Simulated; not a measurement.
For antifluorite K2Te, PBE (PAW) gives:

| Property | Result |
|---|---|
| lattice parameter a | 8.232 Å |
| cohesive energy | 2.42 eV/atom |
| enthalpy of formation | -1.036 eV/atom |

Question: What does HSE06 (PAW) give for the same quantities?

Answer: 
- lattice constant a: 8.194 Å (drops by 0.5 %)
- cohesive energy: 2.44 eV/atom (hardly moves)
- formation enthalpy: -1.148 eV/atom (moves by -0.112 eV/atom)

Changes are worked out from the printed values.

Unless a cell is named, each level is at its own relaxed cell (PBE 46.49, HSE06 45.84 Å³/atom).

Levels without +SOC leave out spin–orbit coupling, which shifts energies and cells of such heavy elements.

Caveats: the relaxation could not lower the start's symmetry, so the cell can be a saddle point above a distorted one (PBE, HSE06). The program's density-functional and Hartree–Fock values are scalar-relativistic unless marked +SOC, with PAW data made under PBE.
